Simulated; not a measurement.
Start of a relaxation of rock-salt TiN (1 1 1) on Cu3N (1 1 1) (film strained to the substrate, started from cuts of the bulks and a machine-learned relaxation; slabs Cu18N5 and N12Ti12, which can lie off the formulas), prepared with a machine-learned potential:

```yaml
crystal:
  lattice:
    - [5.41099, 0.00000, 0.01882]
    - [2.70549, 4.68605, 0.00356]
    - [-3.06410, -1.59376, 22.52558]
  atoms:
    - { symbol: Cu, position: [0.18715, 0.75286, 0.04243] }
    - { symbol: Cu, position: [0.70064, 0.64536, 0.04247] }
    - { symbol: Cu, position: [0.26384, 0.16438, 0.04092] }
    - { symbol: N, position: [0.06833, 0.53645, 0.08846] }
    - { symbol: Cu, position: [0.94532, 0.35660, 0.13540] }
    - { symbol: Cu, position: [0.41908, 0.40994, 0.13352] }
    - { symbol: Cu, position: [0.89206, 0.88314, 0.13504] }
    - { symbol: N, position: [0.76447, 0.23360, 0.18268] }
    - { symbol: Cu, position: [0.59320, 0.10354, 0.23101] }
    - { symbol: Cu, position: [0.11041, 0.07035, 0.23255] }
    - { symbol: Cu, position: [0.62807, 0.58533, 0.23116] }
    - { symbol: N, position: [0.46381, 0.93608, 0.28010] }
    - { symbol: Cu, position: [0.32867, 0.76915, 0.32796] }
    - { symbol: Cu, position: [0.81692, 0.79339, 0.32781] }
    - { symbol: Cu, position: [0.30468, 0.28304, 0.32966] }
    - { symbol: N, position: [0.16632, 0.63703, 0.37711] }
    - { symbol: Cu, position: [0.99530, 0.51572, 0.42644] }
    - { symbol: Cu, position: [0.51571, 0.47057, 0.42658] }
    - { symbol: Cu, position: [0.03866, 0.99049, 0.42438] }
    - { symbol: N, position: [0.87121, 0.33691, 0.47123] }
    - { symbol: Cu, position: [0.79716, 0.11318, 0.52234] }
    - { symbol: Cu, position: [0.25031, 0.24542, 0.52075] }
    - { symbol: Cu, position: [0.66010, 0.70599, 0.52060] }
    - { symbol: N, position: [0.95941, 0.03781, 0.60163] }
    - { symbol: N, position: [0.29338, 0.37464, 0.60101] }
    - { symbol: N, position: [0.62381, 0.71075, 0.60229] }
    - { symbol: N, position: [0.66390, 0.40889, 0.69858] }
    - { symbol: N, position: [0.99915, 0.74018, 0.69862] }
    - { symbol: N, position: [0.32970, 0.07483, 0.69860] }
    - { symbol: N, position: [0.36971, 0.77731, 0.80164] }
    - { symbol: N, position: [0.70268, 0.11017, 0.80100] }
    - { symbol: N, position: [0.03630, 0.44362, 0.80144] }
    - { symbol: N, position: [0.06942, 0.14791, 0.90507] }
    - { symbol: N, position: [0.41126, 0.47357, 0.90629] }
    - { symbol: N, position: [0.74176, 0.81855, 0.90674] }
    - { symbol: Ti, position: [0.30639, 0.72041, 0.63911] }
    - { symbol: Ti, position: [0.64007, 0.05479, 0.63847] }
    - { symbol: Ti, position: [0.97345, 0.38662, 0.63754] }
    - { symbol: Ti, position: [0.01651, 0.09132, 0.74617] }
    - { symbol: Ti, position: [0.34938, 0.42442, 0.74626] }
    - { symbol: Ti, position: [0.68302, 0.75741, 0.74617] }
    - { symbol: Ti, position: [0.72102, 0.45839, 0.84976] }
    - { symbol: Ti, position: [0.05149, 0.79539, 0.84975] }
    - { symbol: Ti, position: [0.38930, 0.12798, 0.85005] }
    - { symbol: Ti, position: [0.41730, 0.82759, 0.94736] }
    - { symbol: Ti, position: [0.76437, 0.16369, 0.95285] }
    - { symbol: Ti, position: [0.08631, 0.49534, 0.94919] }
```

Computed with PBE (plane waves to 420 eV, PAW). Scalar-relativistic, without spin–orbit coupling; the runs are not spin-polarised. Its k-point mesh 6×6×1, Fermi–Dirac width 0.05 eV.

Held fixed: cell quantities a, b, gamma; free forces relaxed under 0.04 eV/Å.

### Question
What does it relax into, and how much energy is released?

### Answer
The energy falls by 0.772 eV, and the end has space group P1.

```yaml
crystal:
  lattice:
    - [5.41079, 0.00002, 0.05050]
    - [2.70535, 4.68607, 0.02546]
    - [-2.93385, -1.56395, 23.02515]
  atoms:
    - { symbol: Cu, position: [0.22856, 0.72807, 0.04065] }
    - { symbol: Cu, position: [0.73731, 0.66616, 0.04064] }
    - { symbol: Cu, position: [0.29059, 0.17506, 0.04063] }
    - { symbol: N, position: [0.10190, 0.53956, 0.09029] }
    - { symbol: Cu, position: [0.95657, 0.37849, 0.13535] }
    - { symbol: Cu, position: [0.45347, 0.39397, 0.13536] }
    - { symbol: Cu, position: [0.94098, 0.89113, 0.13532] }
    - { symbol: N, position: [0.80000, 0.23751, 0.18423] }
    - { symbol: Cu, position: [0.64837, 0.08714, 0.23170] }
    - { symbol: Cu, position: [0.14957, 0.08566, 0.23169] }
    - { symbol: Cu, position: [0.64986, 0.58701, 0.23169] }
    - { symbol: N, position: [0.49856, 0.93594, 0.27962] }
    - { symbol: Cu, position: [0.34857, 0.78439, 0.32740] }
    - { symbol: Cu, position: [0.84791, 0.78592, 0.32742] }
    - { symbol: Cu, position: [0.34715, 0.28533, 0.32738] }
    - { symbol: N, position: [0.19722, 0.63450, 0.37532] }
    - { symbol: Cu, position: [0.03613, 0.49465, 0.42344] }
    - { symbol: Cu, position: [0.54638, 0.47305, 0.42344] }
    - { symbol: Cu, position: [0.05772, 0.98342, 0.42350] }
    - { symbol: N, position: [0.89541, 0.33255, 0.46944] }
    - { symbol: Cu, position: [0.82825, 0.11407, 0.52310] }
    - { symbol: Cu, position: [0.23483, 0.26556, 0.52308] }
    - { symbol: Cu, position: [0.67617, 0.67131, 0.52316] }
    - { symbol: N, position: [0.94157, 0.03934, 0.60188] }
    - { symbol: N, position: [0.27310, 0.38021, 0.60187] }
    - { symbol: N, position: [0.60073, 0.71170, 0.60187] }
    - { symbol: N, position: [0.63846, 0.40846, 0.69778] }
    - { symbol: N, position: [0.97008, 0.74159, 0.69777] }
    - { symbol: N, position: [0.30328, 0.07691, 0.69777] }
    - { symbol: N, position: [0.33793, 0.77619, 0.79927] }
    - { symbol: N, position: [0.67147, 0.10979, 0.80000] }
    - { symbol: N, position: [0.00460, 0.44289, 0.79932] }
    - { symbol: N, position: [0.03621, 0.14624, 0.90582] }
    - { symbol: N, position: [0.37645, 0.47435, 0.90581] }
    - { symbol: N, position: [0.70812, 0.81473, 0.90582] }
    - { symbol: Ti, position: [0.28489, 0.72351, 0.64084] }
    - { symbol: Ti, position: [0.61616, 0.05491, 0.63494] }
    - { symbol: Ti, position: [0.95134, 0.38980, 0.63996] }
    - { symbol: Ti, position: [0.98306, 0.09387, 0.74973] }
    - { symbol: Ti, position: [0.32533, 0.42146, 0.74972] }
    - { symbol: Ti, position: [0.65548, 0.76360, 0.74973] }
    - { symbol: Ti, position: [0.68839, 0.45682, 0.85105] }
    - { symbol: Ti, position: [0.01859, 0.79703, 0.85104] }
    - { symbol: Ti, position: [0.35878, 0.12668, 0.85106] }
    - { symbol: Ti, position: [0.38764, 0.82565, 0.94749] }
    - { symbol: Ti, position: [0.72314, 0.16143, 0.95409] }
    - { symbol: Ti, position: [0.05422, 0.49251, 0.94767] }
```
